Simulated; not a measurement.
Start from CsPbBr₃ in the cubic perovskite structure (space group Pm-3m, No. 221; a = 6.003 Å). Axes: x, y, z lie along the cube axes.

Level of theory: PBE/PAW, no SOC, earlier PAW set.

Strains are applied to the cell and any free atomic positions relax; under biaxial strain the out-of-plane vector relaxes too; under stress the whole cell relaxes.

One change was made to it. Results:

The energy increases by 0.8 meV/atom; the band gap falls by 0.05 eV (1.79 eV → 1.74 eV).

What was done to the base?
A. uniaxial strain ε_zz = +5.95 %
B. biaxial strain +2.31 %, plane normal [111], relaxed out of plane
C. uniaxial stress, 1 GPa tension along x
D. tensor shear ε_xy = +1.85 %

D, tensor shear ε_xy = +1.85 %. For comparison, the energy relative to the base in the other runs: uniaxial stress, 1 GPa tension along x gives +4.1 meV/atom; biaxial strain +2.31 %, plane normal [111], relaxed out of plane gives +2.8 meV/atom; uniaxial strain ε_zz = +5.95 % gives +16 meV/atom.

Spin-orbit coupling, missing from the scalar runs, can matter with Pb. Beyond what the load breaks, stability against distortions was not tested. Many cubic perovskites are stable only at high temperature; tilts and polar distortions were not tested. This is not the structure that CsPbBr3 has at room temperature and ambient pressure.
